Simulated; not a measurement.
**Response to strain in ZnS**

Take ZnS in the zinc blende structure (space group F-43m, No. 216) as the base.

```
CELL_PARAMETERS angstrom
      0.00000     2.72172     2.72172
      2.72172     0.00000     2.72172
      2.72172     2.72172     0.00000
ATOMIC_POSITIONS crystal
  Zn 0.00000 0.00000 0.00000
  S  0.25000 0.25000 0.25000
```

Cartesian axes are those of the cell as printed.

Strains are applied to the cell and any free atomic positions relax; under biaxial strain the out-of-plane vector relaxes too.

Method: Kohn–Sham DFT with the PBE functional, run with PAW and 420 eV plane waves, no spin-orbit coupling.

Notes on the quantities. pressure: mean of the normal stresses, compression positive.

| case | volume per atom | pressure | band gap |
|---|---|---|---|
| base | 20.16 Å³ | 0.01 GPa | 2.02 eV |
| biaxial strain −2.08 %, plane normal [111], relaxed out of plane | 19.58 Å³ | 2.16 GPa | 2.05 eV |
| biaxial strain −1.67 %, plane normal [111], relaxed out of plane | 19.69 Å³ | 1.72 GPa | 2.05 eV |
| biaxial strain −1.25 %, plane normal [111], relaxed out of plane | 19.81 Å³ | 1.27 GPa | 2.05 eV |
| biaxial strain −0.42 %, plane normal [111], relaxed out of plane | 20.04 Å³ | 0.42 GPa | 2.03 eV |
| biaxial strain +0.83 %, plane normal [111], relaxed out of plane | 20.40 Å³ | -0.79 GPa | 1.92 eV |
| biaxial strain +1.25 %, plane normal [111], relaxed out of plane | 20.52 Å³ | -1.17 GPa | 1.87 eV |
| biaxial strain +1.67 %, plane normal [111], relaxed out of plane | 20.64 Å³ | -1.55 GPa | 1.83 eV |
| biaxial strain +2.08 %, plane normal [111], relaxed out of plane | 20.76 Å³ | -1.90 GPa | 1.78 eV |
| biaxial strain +2.50 %, plane normal [111], relaxed out of plane | 20.88 Å³ | -2.25 GPa | 1.74 eV |

No phonon test of stability was made.
